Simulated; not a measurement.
## Sr: Eu on a Sr site (arrangement B)

Base system: a 12-atom supercell of Sr in the fcc (Cu type) structure (space group Fm-3m, No. 225; a = 6.029 Å) at its relaxed geometry.

Modification: one Sr atom is replaced by Eu, atoms relaxed at fixed cell, starting from a slightly rattled geometry.

The values are results of PBE/PAW, without spin-orbit coupling, not measurements. k-mesh 5×4×5 (Γ-centred); smearing 0.05 eV (Fermi–Dirac).

```tsv
quantity	base	changed	shift
largest displacement of a host atom from its site in the perfect cell	–	0.03 Å	–
mean distance from the defect site to its nearest host atoms	4.26 Å	4.25 Å	-0.018 Å
```

Final structure:

```yaml
crystal:
  lattice:
    - [0.00000, 6.02892, 6.02892]
    - [6.02892, -6.02892, 6.02892]
    - [6.02892, 6.02892, 0.00000]
  atoms:
    - { symbol: Eu, position: [0.00090, 0.99975, 0.99879] }
    - { symbol: Sr, position: [0.00095, 0.99972, 0.49865] }
    - { symbol: Sr, position: [0.16705, 0.33084, 0.16465] }
    - { symbol: Sr, position: [0.16689, 0.33080, 0.66724] }
    - { symbol: Sr, position: [0.33404, 0.66461, 0.33252] }
    - { symbol: Sr, position: [0.33260, 0.66865, 0.83321] }
    - { symbol: Sr, position: [0.50118, 0.99977, 0.99866] }
    - { symbol: Sr, position: [0.50080, 0.99967, 0.49870] }
    - { symbol: Sr, position: [0.66921, 0.33084, 0.16459] }
    - { symbol: Sr, position: [0.66793, 0.33483, 0.66516] }
    - { symbol: Sr, position: [0.83499, 0.66861, 0.33050] }
    - { symbol: Sr, position: [0.83495, 0.66859, 0.83303] }
```

Other magnetic orders, which the real material may have, were not ruled out. The state of the 4f shell was not checked for lower solutions. In so small a cell the defect repeats every few ångströms: this is an ordered compound, not a dilute defect. The defect cell is spin-polarised and ends with 8.2 μB, a fractional moment that hangs on the mesh and smearing.
